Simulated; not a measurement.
**Relaxation of cell and atoms of Mn3ZnN (Pm-3m, 5 atoms in the cell) at several settings**

```yaml
crystal:
  lattice:
    - [3.93628, 0.00000, 0.00000]
    - [0.00000, 3.93628, 0.00000]
    - [0.00000, 0.00000, 3.93628]
  atoms:
    - { symbol: Mn, position: [0.50000, 0.00000, 0.50000], spin: 4.0 }
    - { symbol: Mn, position: [0.00000, 0.50000, 0.50000], spin: 4.0 }
    - { symbol: Mn, position: [0.50000, 0.50000, 0.00000], spin: 4.0 }
    - { symbol: Zn, position: [0.00000, 0.00000, 0.00000] }
    - { symbol: N, position: [0.50000, 0.50000, 0.50000] }
```
(The spins are starting values, not results.)

Base: PBEsol, default PAW files made with PBE. Its settings: basis.ecutwfc = 30.9 Ry; kpoints.mp_grid.grid = 7 7 7; hamiltonian.xc = pbesol; hamiltonian.pseudopotentials = {kind: paw} (the program's default PAW files); magnetization.spin_polarized = true; scf.occupations.method = gaussian; scf.occupations.width = 0.01 Ry. Starting volume 12.20 Å³ per atom.

Each line gives the change from the base single point and the result:

- hamiltonian.dispersion: default → d3bj; relax: default → cell and atoms [DFT, PBEsol-D3BJ, plane waves, default PAW files made with PBE]: pressure 0.00 GPa; final cell a = 3.701 Å, b = 3.701 Å, c = 3.701 Å, α = 90.00°, β = 90.00°, γ = 90.00°; final volume per atom 10.14 Å³; relaxation steps 8.
- relax: default → cell and atoms; relax.cell.p_target: default → 5 GPa: pressure 5.00 GPa; final cell a = b = c = 3.7017 Å, α = β = γ = 90.00°; final volume per atom 10.14 Å³; relaxation steps 8; free energy against the base single point -142.2 meV/atom.

The starting cell comes from a database of computed structures (which also holds hypothetical and non-ambient phases and stackings), without a prior relaxation at this level. Its lattice was rescaled by a random factor within 2.5 % of one. All runs are ferromagnetic, whereas the real compound is a noncollinear antiferromagnet; other orders were not searched systematically. The Mn moments fall from 2.4 μB in the base single point to 1.06 μB in both relaxed cells, so these small cells belong to a low-moment ferromagnetic state and are not predictions for the real ground state. At the base single point the program warned that, by what it read of turns of the moments, another magnetic order lies lower. The program's pressure includes its estimate of the finite-basis (Pulay) stress.

Left out of this page: 1 run of the series outside the window shown, repeating another row's setting, or not comparable.

Keys are those of the program.
